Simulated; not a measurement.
## A computed series for Ca: response to strain

Start from Ca in the fcc (Cu type) structure (space group Fm-3m, No. 225; a = 5.456 Å; relaxed with 0.1 eV smearing).

Strains are applied to the cell and any free atomic positions relax.

Computed with DFT with PBEsol, PAW potentials and a 420 eV plane-wave cutoff, scalar-relativistic without spin-orbit coupling.

| isotropic strain (%) | pressure (GPa) |
|---|---|
| -3 | 1.9 |
| -2.5 | 1.6 |
| -1.5 | 0.9 |
| -0.5 | 0.3 |
| 0 | 0.0 |
| 1 | ? |
| 1.5 | -0.7 |
| 2 | -1.0 |
| 2.5 | -1.2 |

Q: Fit P = P₀ − Bδ + Cδ² with δ = (1 + ε)³ − 1 to the rows shown and predict the withheld row.

A: Least squares on the printed values gives P₀ = 0.0 GPa, B = 18.5 GPa, C = 36.3 GPa (largest residual 0.1 GPa); this predicts -0.5 GPa, and the run gives -0.5 GPa, in agreement.

No phonon test of stability was made.
